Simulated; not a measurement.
diamond-type Si, (001) cell, strained to Ge +3.0% (held in plane at the lattice of Ge strained by +3 %): strain +8.58 and +8.58 % in plane, -6.99 % along the normal after relaxing.

```yaml
crystal:
  lattice:
    - [4.19998, 0.00000, 0.00000]
    - [0.00000, 4.19998, 0.00000]
    - [0.00000, 0.00000, 5.08790]
  atoms:
    - { symbol: Si, position: [0.00000, 0.00000, 0.00000] }
    - { symbol: Si, position: [0.50000, 0.00000, 0.25000] }
    - { symbol: Si, position: [0.50000, 0.50000, 0.50000] }
    - { symbol: Si, position: [0.00000, 0.50000, 0.75000] }
```

Values marked by level come from PBE (plane waves to 420 eV, PAW); r2SCAN (plane waves to 500 eV, PAW); PBE with spin-orbit coupling (plane waves to 420 eV, PAW); HSE06 (plane waves to 420 eV, PAW); HSE06 with spin-orbit coupling (plane waves to 420 eV, PAW). Geometries and values that name no level are of the first. Values not marked SOC have no spin–orbit coupling; PBE gaps are too small against experiment. Its k-point mesh 8×8×6, Fermi–Dirac width 0.01 eV. HSE06 ran on meshes of its own (5×5×4, 4×4×3); its edges and gaps are taken over the mesh and over extra points off it, mostly where PBE has its edges.

All levels ran on one geometry.

| level | mesh | gap (eV) | valence edge over the mean potential (eV) | conduction edge (eV) |
|---|---|---|---|---|
| PBE | 8×8×6 | closed, bands overlapping by 0.5 | – | – |
| r2SCAN | 8×8×6 | closed, bands overlapping by 0.5 | – | – |
| HSE06 | 5×5×4 | closed, bands overlapping by 0.3 | – | – |
| PBE+SOC | 8×8×6 | closed, bands overlapping by 0.5 | – | – |
| HSE06+SOC | 4×4×3 | closed, bands overlapping by 0.3 | – | – |
